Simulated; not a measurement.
Start from PtGe (space group Pnma, No. 62; a = 5.8190 Å, b = 3.7573 Å, c = 6.1752 Å). Axes: x, y, z lie along a, b, c of the conventional cell.

The values are results of PBE (plane waves to 420 eV, PAW, scalar-relativistic without spin-orbit coupling), earlier PAW set, not measurements.

Strains are applied to the cell and any free atomic positions relax; under biaxial strain the out-of-plane vector relaxes too.

One change was made to it. Results:

The pressure (mean of the normal stresses, compression positive) goes from zero to -0.8 GPa; the band gap remains zero.

Q: Name the change that was made.
(A) tensor shear ε_xz = −0.92 %
(B) isotropic strain +0.19 %
(C) biaxial strain +3.56 %, plane normal [001], relaxed out of plane

A: B, isotropic strain +0.19 %. For comparison, the pressure in the other runs: biaxial strain +3.56 %, plane normal [001], relaxed out of plane gives -4.0 GPa; tensor shear ε_xz = −0.92 % gives 0.0 GPa.

Without a gap, meshes like the base's 8×12×8 leave anisotropic stresses uncertain by several tenths of a GPa, and small strain energies with them. Whether these cells are dynamically stable was not tested. The final runs are not spin-polarised.

The program is a first-principles code.
